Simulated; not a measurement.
## Worked example: self-consistent single point of SiS₂ (C2, 6 atoms in the cell) in the unnamed code

Method: LDA (PW92), default PAW files made with PBE (plane waves; the unnamed code).

Input:

Unnamed-code input:
```yaml
# SiS2
crystal:
  lattice:
    - [-2.793513, 2.793513, 4.358665]
    - [2.793513, -2.793513, 4.358665]
    - [2.793513, 2.793513, -4.358665]
  atoms:
    - { symbol: Si, position: [0.755736, 0.255736, 0.500000] }
    - { symbol: Si, position: [0.000000, 0.000000, 0.000000] }
    - { symbol: S, position: [0.092010, 0.125000, 0.467010] }
    - { symbol: S, position: [0.875000, 0.342010, 0.967010] }
    - { symbol: S, position: [0.657990, 0.625000, 0.532990] }
    - { symbol: S, position: [0.375000, 0.907990, 0.032990] }
basis:
  ecutwfc: 420.0 eV
kpoints:
  mp_grid: { grid: [6, 6, 6] }
hamiltonian:
  xc: lda
  pseudopotentials: { kind: paw }
scf:
  occupations: { method: fermi_dirac, width: 0.05 eV }
output:
  forces: true
  eigenvalues: true
  stress: true
```

The program printed (abridged):

```
WARN dft: RAYON_NUM_THREADS=1 ignored (pool sized by the plan → 1); use --threads N
Pseudopotentials: kind: paw
Pseudopotential: Si, paw, valence charge 4
Pseudopotential: S, paw, valence charge 6
Crystal: 6 atoms, lattice volume = 136.055 Å³
Basis set: ecut = 420 eV, 2687 PW (Γ)
Bands: 22, of which v1, the nominal top of the filled ones, is band 16 counted from 1 (15 counted from 0)
Symmetry: 2 space group operations
Space group: C2 (ITA 5), of the structure as read, at distance tolerance 5.1e-5 Å
k-points: 68 of 216 (time reversal used)
PAW frozen core: Si, regenerated for the run's functional, and the local potential with it
PAW frozen core: S, regenerated for the run's functional, and the local potential with it
Initial density: superposition of atomic densities (neutral atoms: chi_scale 0, normalization atom), corrected by the library's trained network
Initial wavefunctions: pseudopotential atomic-orbital guess
Eigensolver: davidson
Functional: x = slater, c = lda
SCF iter   1: F=—  HF=-4699.169714 eV  |F-HF|=—  |Δ(HF+E_count)|=         —  Δρ=5.05e-3  dr2=3.02e-2  ethr=1.77e-3  ⟨swp⟩=7.7  Hψ=9324  notcnv=0
all-band conjugate gradients solve this SCF's bands
preconditioner: auto → none
SCF iter   2: F=—  HF=-4699.163118 eV  |F-HF|=—  |Δ(HF+E_count)|=   6.60e-3  Δρ=2.36e-3  dr2=5.00e-3  ethr=9.43e-5  ⟨swp⟩=1.9  Hψ=2517  notcnv=0  defer=5
SCF iter   3: F=—  HF=-4699.162040 eV  |F-HF|=—  |Δ(HF+E_count)|=   1.08e-3  Δρ=2.86e-4  dr2=1.13e-4  ethr=1.56e-5  ⟨swp⟩=1.0  Hψ=1409  notcnv=0  defer=5
SCF iter   4: F=—  HF=-4699.162015 eV  |F-HF|=—  |Δ(HF+E_count)|=   2.46e-5  Δρ=5.71e-5  dr2=6.60e-6  ethr=3.53e-7  ⟨swp⟩=2.2  Hψ=2381  notcnv=0  defer=5
SCF iter   5: F=—  HF=-4699.162012 eV  |F-HF|=—  |Δ(HF+E_count)|=   3.43e-6  Δρ=2.19e-5  dr2=4.60e-7  ethr=2.06e-8  ⟨swp⟩=2.0  Hψ=2280  notcnv=0  defer=5
SCF iter   6: F=-4699.162012 eV  HF=-4699.162012 eV  |F-HF|=4.19e-8  |Δ(HF+E_count)|=   5.73e-8  Δρ=4.80e-6  dr2=5.60e-8  ethr=3.13e-10  ⟨swp⟩=10.1  Hψ=7735  notcnv=0
SCF 1 converged in 6 iterations: F = -4699.162012 eV  dr2 = 5.60e-8
SCF converged after 6 iterations
Free energy (F): -4699.162012 eV
Harris-Foulkes:  -4699.162012 eV  (|F-HF|=4.19e-8)
Internal energy: -4699.162012 eV  (E = F + TS)
E sigma→0 (E₀):  -4699.162012 eV
Fermi energy:    4.763010 eV
--- Per-component energies (eV) ---
  E_band       = -64.433247
  E_kinetic    = 511.912473
  E_local      = -721.181901  (includes V_loc(G=0)·N_el)
  E_nonlocal   = 169.717299
  E_hartree    = 223.950775
  E_xc         = -494.356210
  E_vxc        = -444.950568  (∫ρ·V_xc dr)
  E_paw        = -3247.408305  (= ΣΔE_a)
  E_vpaw       = -27.832392  (= ΣTr[D̂ρ^β])
  E_aug_tail   = 0.000017  (compensation charges beyond the density's cutoff)
  E_ewald      = -1142.577611
  E_core_change = 0.781452  (= ΣΔE_core)
  E_smearing   = -0.000000  (= −TS)
  E_closure    = 0.000000  (closes the sum)
  Σ components = -4699.162012   (vs F -4699.162012, Δ=0.00e0)
--- Forces (eV/Å), atoms counted from 1 ---
  atom   1  Si     0.00000000     0.00000000    -0.67345334
  atom   2  Si     0.00000000     0.00000000     0.19979570
  atom   3  S     -0.13184440     0.03862233     0.12164382
  atom   4  S     -0.22299811    -0.11156105     0.11518483
  atom   5  S      0.13184440    -0.03862233     0.12164382
  atom   6  S      0.22299811     0.11156105     0.11518483
  max |Σ_I F_I| component: 3.55e-7 eV/Å
--- Stress (GPa, compression-positive) ---
       -2.409940      -0.718956       0.000000
       -0.718956      -2.851355       0.000000
        0.000000       0.000000      -2.837460
  P = ⅓ Tr σ = -2.6996 GPa (-26.996 kbar)
  The stress holds the Pulay correction. Without it, at fixed plane waves, as pw.x and ABINIT print it: P = -2.7190 GPa
--- Band table (eV; the first three rows and the last of 68) ---
  k-point 0: bands = ["-10.8941", "-8.6550", "-8.4717", "-8.0808", "-5.1736", "-1.6704", "-1.6177", "-0.9071", "-0.7909", "-0.0019", "1.5057", "1.8321", "1.8577", "2.6513", "2.7472", "3.0485", "6.2221", "7.0393", "7.3982", "8.5891", "8.7220", "9.2835"]
  k-point 1: bands = ["-10.7604", "-8.8140", "-8.5613", "-8.1677", "-4.9320", "-2.2047", "-1.4824", "-0.6425", "-0.2635", "-0.0764", "1.6769", "1.8290", "1.9313", "2.3348", "2.5853", "2.7934", "6.5384", "7.3995", "7.7227", "8.3888", "8.7697", "9.3177"]
  k-point 2: bands = ["-10.3854", "-9.2761", "-8.6288", "-8.3852", "-4.3550", "-2.9334", "-1.0372", "-0.4578", "-0.2178", "0.5144", "1.1398", "1.7356", "2.2783", "2.3843", "2.6321", "2.7608", "6.8959", "7.1283", "7.7462", "8.1245", "8.7113", "8.8506"]
  k-point 67: bands = ["-9.9210", "-9.7308", "-8.7524", "-8.5772", "-3.4086", "-3.2782", "-0.8954", "-0.7308", "0.9488", "1.0215", "1.1895", "1.3218", "1.3772", "1.3874", "2.9698", "3.0939", "6.5208", "6.5385", "6.5918", "6.8060", "8.8871", "9.0399"]
```

The run converged in 6 iterations.

The starting cell comes from a database of computed structures (which also holds hypothetical and non-ambient phases and stackings), without a prior relaxation at this level. Its lattice was rescaled by up to half a per cent. One atom was moved a little off its site on purpose. The unnamed code's pressure includes its estimate of the finite-basis (Pulay) stress.
